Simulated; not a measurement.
**A computed series for NaMgF3: pressure series**

The parent structure is NaMgF$_{3}$ in the cubic perovskite structure (space group Pm-3m, No. 221; a = 3.955 Å; a cell from a computed database, its experimental status unchecked).

Cell and atoms are relaxed at each pressure.

The values are results of PBE (PAW; 420 eV plane waves; no spin-orbit coupling), not measurements.

| case | band gap | lattice parameter a | electron mass |
|---|---|---|---|
| base | 5.92 eV | 3.955 Å | 0.55 mₑ (at Γ) |
| pressure −2 GPa | 5.78 eV | … | 0.55 mₑ (at Γ) |
| pressure −1 GPa | 5.85 eV | … | 0.55 mₑ (at Γ) |
| pressure 3 GPa | 6.11 eV | 3.903 Å | 0.55 mₑ (at Γ) |
| pressure 7 GPa | 6.33 eV | 3.846 Å | 0.55 mₑ (at Γ) |
| pressure 15 GPa | 6.69 eV | 3.756 Å | 0.55 mₑ (at Γ) |
| pressure 30 GPa | 7.22 eV | 3.637 Å | 0.56 mₑ (at Γ) |
| pressure 50 GPa | 7.77 eV | 3.527 Å | 0.56 mₑ (at Γ) |
| pressure 100 GPa | … | 3.354 Å | 0.57 mₑ (at Γ) |

What belongs in the blanks?


- pressure −2 GPa, lattice parameter a: 3.996 Å
- pressure −1 GPa, lattice parameter a: 3.975 Å
- pressure 100 GPa, band gap: 8.78 eV

Load acts through the strain it causes; cell and atoms are relaxed under it. Effective masses come from finite differences of ±0.01 Å⁻¹. No phonon test of stability was made. No other phases were tried under pressure. Many cubic perovskites are stable only at high temperature; tilts and polar distortions were not tested.
